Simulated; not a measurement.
# Short convergence ladders for the (100) slab of Te (cut from a parent of space group no. 154; 6 atoms in the cell)

```yaml
crystal:
  lattice:
    - [4.64130, 0.00000, 0.00000]
    - [0.00000, 5.91454, 0.00000]
    - [0.00000, 0.00000, 20.07530]
  atoms:
    - { symbol: Te, position: [0.00573, 0.33333, 0.39989] }
    - { symbol: Te, position: [0.62213, 0.00000, 0.34869] }
    - { symbol: Te, position: [0.62213, 0.66667, 0.45109] }
    - { symbol: Te, position: [0.50573, 0.33333, 0.60011] }
    - { symbol: Te, position: [0.12213, 0.00000, 0.54891] }
    - { symbol: Te, position: [0.12213, 0.66667, 0.65131] }
```

Base method: PBE (plane waves, PAW).

Base settings: basis.ecutwfc = 420 eV; kpoints.mp_grid.grid = 4 3 1; hamiltonian.xc = pbe; hamiltonian.pseudopotentials = {kind: paw} (the program's default PAW files); scf.occupations.method = fermi_dirac; scf.occupations.width = 0.05 eV.

The count of work is k-points × plane waves × bands × iterations; it is no time. Core times come from one kind of shared machine, to one figure; runs under 30 s give none.

**The vacuum**

The mesh stays at the base's, so the ladder's end is converged at best in this setting alone.

Only quantities that move along the ladder and can be compared are tabulated.

| vacuum between outermost atoms (Å) | free energy less the last step's (meV/atom) | largest difference of a force vector from the last step's (eV/Å) | gap on the mesh (eV) | count of work / last |
|---|---|---|---|---|
| 3.0 | 0.31 | 0.118 | 1.009 | 0.25 |
| 4.0 | 0.93 | 0.031 | 1.077 | 0.28 |
| 5.0 | 0.11 | 0.010 | 1.105 | 0.31 |
| 6.0 | -0.02 | 0.003 | 1.115 | 0.34 |
| 7.0 | 0.00 | 0.001 | 1.118 | 0.36 |
| 8.0 | 0.00 | 0.000 | 1.119 | 0.39 |
| 10.0 | 0.00 | 0.000 | 1.120 | 0.45 |
| 12.0 | 0.00 | 0.000 | 1.120 | 0.50 |
| 14.0 | 0.00 | 0.000 | 1.120 | 0.56 |
| 17.0 | 0.00 | 0.000 | 1.120 | 0.72 |
| 20.0 | 0.00 | 0.000 | 1.120 | 0.72 |
| 25.0 | 0.00 | 0.000 | 1.120 | 0.86 |
| 30.0 | 0.00 | 0.000 | 1.120 | 1.0 |

Smallest vacuum between outermost atoms (Å) that holds the forces within 0.02 eV/Å of the last step, with all finer ones: 5.0, at 0.31 of the last step's count of work; the step before is off by 0.031 eV/Å.

Smallest vacuum between outermost atoms (Å) that holds the free energy within 0.5 meV/atom of the last step, with all finer ones: 5.0, at 0.31 of the last step's count of work; the step before is off by 0.93 meV/atom.

Smallest vacuum between outermost atoms (Å) that holds the gap on the mesh within 0.02 eV of the last step, with all finer ones: 5.0, at 0.31 of the last step's count of work; the step before is off by 0.043 eV.

**The plane-wave cutoff**

The mesh stays at the base's, so the ladder's end is converged at best in this setting alone.

Only quantities that move along the ladder and can be compared are tabulated.

```csv
basis.ecutwfc,free energy less the last step's (meV/atom),largest difference of a force vector from the last step's (eV/Å),count of work / last
210 eV,5041.92,0.292,0.14
250 eV,858.35,0.017,0.18
295 eV,84.58,0.008,0.21
355 eV,2.78,0.001,0.27
420 eV,1.05,0.001,0.36
505 eV,0.18,0.000,0.47
630 eV,0.05,0.000,0.65
840 eV,0.00,0.000,1.0
```

Coarsest basis.ecutwfc that holds the forces within 0.02 eV/Å of the last step, with all finer ones: 250 eV, at 0.18 of the last step's count of work; the step before is off by 0.29 eV/Å.

Coarsest basis.ecutwfc that holds the free energy within 2 meV/atom of the last step, with all finer ones: 420 eV, at 0.36 of the last step's count of work; the step before is off by 2.8 meV/atom.

**The depth of the relaxed slab**

On the (100) slab of Te (cut from a parent of space group no. 154; 3 atoms in the cell), and deeper slabs.

In this ladder: relax = atoms; relax.f_tol = 0.02 eV/Å.

The mesh stays at the base's, so the ladder's end is converged at best in this setting alone.

Only quantities that move along the ladder and can be compared are tabulated.

```tsv
atoms	gap on the mesh (eV)	relaxation steps	core time / last (rough)
3	1.519	4	–
9	0.984	4	0.3
12	0.926	6	0.6
15	0.889	6	1
```

Smallest size that holds the gap on the mesh within 0.05 eV: not settled: the last two steps still differ by 0.037 eV, over half the tolerance, so the ladder does not show it.

On the base run: the starting cell comes from a database of computed structures (which also holds hypothetical and non-ambient phases and stackings), without a prior relaxation at this level. The slab is cut from that crystal, and its faces are unrelaxed. Its lattice was rescaled by up to half a per cent. Spin-orbit coupling is off. Spin polarisation is off, though cut faces can carry moments; a gap of a slab can lie between surface states. Another mesh or the band path of this cell gives a smaller gap, so this value is not converged in the mesh.

Keys are those of the program.
